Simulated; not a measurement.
Start of a relaxation of AlNb2C (211 MAX phase start, 16-atom cell) (held in this type by symmetry, stable or not):

```xyz
16
Lattice="3.1226 0.0000 0.0000 0.0000 5.4084 0.0000 0.0000 0.0000 13.9381" Properties=species:S:1:pos:R:3 pbc="T T T"
Nb     3.1226     1.8028     1.1709
Nb     1.5613     4.5070     1.1709
Nb     1.5613     0.9014    12.7671
Nb     0.0000     3.6056    12.7671
Nb     1.5613     0.9014     8.1400
Nb     0.0000     3.6056     8.1400
Nb     3.1226     1.8028     5.7981
Nb     1.5613     4.5070     5.7981
Al     3.1226     1.8028    10.4535
Al     1.5613     4.5070    10.4535
Al     1.5613     0.9014     3.4845
Al     0.0000     3.6056     3.4845
C      0.0000     0.0000     0.0000
C      1.5613     2.7042     0.0000
C      0.0000     0.0000     6.9690
C      1.5613     2.7042     6.9690
```

These are r2SCAN (plane waves to 500 eV, PAW) values and carry that method's errors. Scalar-relativistic, without spin–orbit coupling; the runs are not spin-polarised. Its k-point mesh 10×6×3, Fermi–Dirac width 0.05 eV.

Held fixed: nothing of the cell; free forces relaxed under 0.03 eV/Å.

Task: What does it relax into, and how much energy is released?

Result: The energy falls by 0.489 eV, and the end keeps the start's space group P6_3/mmc within a small tolerance. The rectangular cell does not enforce the hexagonal symmetry exactly, and the slight departure from it in the cell and positions below is numerical, not a real distortion.

```xyz
16
Lattice="3.1066 0.0000 0.0000 0.0000 5.3839 0.0000 0.0000 0.0000 13.9401" Properties=species:S:1:pos:R:3 pbc="T T T"
Nb     3.1066     1.7930     1.2431
Nb     1.5533     4.4849     1.2431
Nb     1.5533     0.8990    12.6970
Nb     0.0000     3.5909    12.6970
Nb     1.5533     0.8990     8.2132
Nb     0.0000     3.5909     8.2132
Nb     3.1066     1.7930     5.7270
Nb     1.5533     4.4849     5.7270
Al     3.1066     1.7956    10.4551
Al     1.5533     4.4876    10.4551
Al     1.5533     0.8963     3.4850
Al     0.0000     3.5882     3.4850
C      0.0000     0.0000     0.0000
C      1.5533     2.6919     0.0000
C      0.0000     0.0000     6.9701
C      1.5533     2.6919     6.9701
```
